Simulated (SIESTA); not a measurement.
Input and output of a self-consistent single point for Y2CN2O2 (P1, 7 atoms in the cell) (SIESTA).

Method of the run: GGA PBEsol, numerical atomic orbitals DZP, PseudoDojo PBEsol standard norm-conserving potentials (rewritten from UPF to PSML) in SIESTA.

The change in words: atoms moved at random. Reference geometry:
```
Y2C(NO)2
1.0
    3.66940     0.00000     0.00000
   -1.83470     3.17779     0.00000
    0.00000     0.00000     8.10351
Y C N O
2 1 2 2
Direct
  0.33333   0.66667   0.67752
  0.66667   0.33333   0.32248
  0.00000   0.00000   0.00000
  0.00000   0.00000   0.15015
  0.00000   0.00000   0.84985
  0.33333   0.66667   0.39666
  0.66667   0.33333   0.60334
```

Reference input (self-consistent single point, DFT, GGA PBEsol, numerical atomic orbitals DZP, PseudoDojo PBEsol standard norm-conserving potentials (rewritten from UPF to PSML)): XC.functional = GGA; XC.authors = PBEsol; potentials = PseudoDojo PBEsol standard; PAO.BasisSize = DZP; PAO.EnergyShift = 0.01 Ry; MeshCutoff = 350 Ry; kgrid.MonkhorstPack = 7 7 3; OccupationFunction = FD; ElectronicTemperature = 10 K; MaxSCFIterations = 150; SCF.Mixer.Method = Pulay; SCF.Mixer.Weight = 0.1. This run's input differs from it in these lines:

```diff
@@ -20,9 +20,9 @@
 %block AtomicCoordinatesAndAtomicSpecies
-     0.333333000    0.666667000    0.677520000  1
-     0.666667000    0.333333000    0.322480000  1
-     0.000000000    0.000000000    0.000000000  2
-     0.000000000    0.000000000    0.150150000  3
-     0.000000000    0.000000000    0.849850000  3
-     0.333333000    0.666667000    0.396660000  4
-     0.666667000    0.333333000    0.603340000  4
+     0.336352000    0.665948000    0.684045000  1
+     0.686817000    0.351048000    0.313707000  1
+     0.001388000    0.006132000   -0.005026000  2
+    -0.041115000   -0.032423000    0.159394000  3
+    -0.002353000   -0.014124000    0.841505000  3
+     0.339766000    0.678238000    0.398258000  4
+     0.679144000    0.345181000    0.608116000  4
 %endblock AtomicCoordinatesAndAtomicSpecies
```

Output (repeated stretches shortened):

```
        iscf     Eharris(eV)        E_KS(eV)     FreeEng(eV)     dDmax    Ef(eV) dHmax(eV)
   scf:    1    -3826.317768    -3841.979992    -3841.979992  1.791492 -4.517444 12.729905
   scf:    2    -3850.519864    -3846.589057    -3846.589057  0.050575 -4.743115  8.333030
   scf:    3    -3851.352393    -3850.283691    -3850.283691  0.077480 -5.278285  1.997905
   scf:    4    -3849.667402    -3850.134313    -3850.134313  0.032764 -5.466225  2.589791
   scf:    5    -3850.534968    -3850.446789    -3850.446789  0.024537 -5.651909  0.295851
   [... 5 lines left out ...]
   scf:   11    -3850.458681    -3850.458670    -3850.458670  0.001032 -5.792793  0.006654
   scf:   12    -3850.458673    -3850.458672    -3850.458672  0.000130 -5.791772  0.004592
   scf:   13    -3850.458675    -3850.458674    -3850.458674  0.000122 -5.791091  0.001672
   scf:   14    -3850.458674    -3850.458674    -3850.458674  0.000051 -5.790779  0.000815
SCF Convergence by DM+H criterion
max |DM_out - DM_in|         :     0.0000510605
max |H_out - H_in|      (eV) :     0.0008145696
SCF cycle converged after 14 iterations

Using DM_out to compute the final energy and forces

siesta: E_KS(eV) =            -3850.4587

siesta: E_KS - E_eggbox =     -3850.4587

siesta: Atomic forces (eV/Ang):
     1    0.110495    0.257272   -1.476703
     2   -0.471079   -0.634066    1.487939
     3   -0.502010   -1.224620    4.616634
     4    0.688425    1.436012   -5.433211
     5    0.113508    0.627379    0.859553
     6    0.200488   -0.057487    0.067893
     7   -0.139597   -0.404077   -0.115676
   Tot    0.000230    0.000413    0.006430
   Max    5.433211
   Res    1.712801    sqrt( Sum f_i^2 / 3N )
   Max    5.433211    constrained

   [... lines left out ...]
siesta: FreeEng =     -3850.458674
siesta: Cell volume =         94.491644 Ang**3
siesta:         -16.87882213         29.75259219  kBar
   [... lines left out ...]
              0.004   0.005   0.005   0.005   0.005

mulliken: Qtot =       48.000

Mulliken Atomic Populations:
Atom #   charge [q] valence [e]  Species
     1     0.901989   10.098011  Y
     2     0.888404   10.111596  Y
     3    -0.190104    4.190104  C
     4    -0.216028    5.216028  N
     5    -0.124049    5.124049  N
     6    -0.632770    6.632770  O
     7    -0.627442    6.627442  O
 Total     0.000000
```

The run converged in 14 iterations. Against the reference run the free energy rises by 53.2 meV/atom, the pressure goes from 5.17 to -1.69 GPa, the largest force goes from 3.307 to 5.662 eV/Å and the gap on the mesh goes from 4.015 to 3.430 eV.

The starting cell comes from a database of computed structures (which also holds hypothetical and non-ambient phases and stackings), without a prior relaxation at this level. Its lattice was rescaled by a random factor within 2.5 % of one. For this run, on top of that: atoms moved at random. Values carry the incompleteness of an atom-centred basis. Forces in this geometry exceed 1 eV/Å.

Cost on one core of a shared machine: roughly 40 s.
